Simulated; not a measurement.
The parent structure is WO$_{2}$ in the rutile structure (space group P4_2/mnm, No. 136; a = 4.9549 Å, c = 2.6710 Å). Axes: x, y, z lie along a, b, c of the conventional cell.

Calculations: unnamed code, PBEsol, PAW, cutoff 420 eV, spin-orbit coupling left out.

Now apply this change: an isotropic linear strain of −2.84 %, atoms relaxed at fixed cell.

Question: Predict the stress tensor and what it implies for the stiffness.

Answer: Stress of the strained cell less that of the base (GPa, compression positive):
```
   34.1     0.0     0.0
    0.0    34.1     0.0
    0.0     0.0    30.8
```

Then B = −ΔP/(ΔV/V₀) with ΔV/V₀ = -0.0828 gives secant stiffness values (nonlinear terms included at this strain): B (at held cell shape, above the free-shape value) ≈ 398 GPa.

As a check, the harmonic strain energy −½ V₀ Δσ:ε is 96 meV/atom; the computed energy rise is 86 meV/atom.

Whether these cells are dynamically stable was not tested. No Hubbard U is applied, and correlation can decide whether such a compound is a metal. Real WO$_{2}$ is monoclinic, a distorted rutile with W–W pairs along the chains. The six-atom cell used here has no room for that pairing, so these values are for the undistorted rutile form. The final runs are not spin-polarised.
